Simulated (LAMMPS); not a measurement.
Quenches with several potentials: a melt of Al (fcc) with 50 % of Al sites Cu, cooled from 1600 K to 300 K at 1e+13 K/s, at zero pressure.

Interatomic potentials used:
- EAM-type AlCu.adp: classical MD, pair style adp, file AlCu.adp (LAMMPS); Apostol and Mishin, Phys Rev B 83, 054116 (2011)
- EAM-type AlCu.eam.alloy: classical MD, pair style eam/alloy, file AlCu.eam.alloy (LAMMPS); Cai and Ye, Phys Rev B, 54, 8398-8410 (1996)
- MEAM AlSiMgCuFe.meam: classical MD, pair style meam, file AlSiMgCuFe.meam (LAMMPS); Jelinek, Groh, Horstemeyer, Houze, Kim, Wagner, Moitra and Baskes, Phys Rev B, 85, 245102 (2012)

```tsv
potential	state	density	coordination number of Al by Cu	most common Al-Al-Cu angle	energy above the fcc starting alloy (both relaxed; not the stable crystal of AlCu, so it can be negative)	rough cost (ms per atom and simulated ps)
EAM-type AlCu.adp	glass	6.01 g/cm³ (one sample)	6.70 (counted to 3.10 Å)	at the 3° bin centred on 52.5°, after smoothing over three bins (mean of all 92°)	-0.098 eV/atom	3 to 10
EAM-type AlCu.eam.alloy	glass	5.22 g/cm³ (one sample)	7.22 (counted to 3.54 Å)	-	-	1 to 3
MEAM AlSiMgCuFe.meam	glass	5.17 g/cm³ (one sample)	5.81 (counted to 3.10 Å)	at the 3° bin centred on 58.5°, after smoothing over three bins (mean of all 94°)	0.028 eV/atom	3 to 10
```

AlCu.adp was made with Al-rich alloys and their Al₂Cu precipitates in mind, so a quenched melt with 50 % Cu lies outside its domain. Its density of 6.01 g/cm³, far above that of the other two, is a miss of the potential and not a property of real Al-Cu glass.

Costs are rough: whole-run CPU time with set-up and analysis, from shared machines, in bands a factor of about three wide.
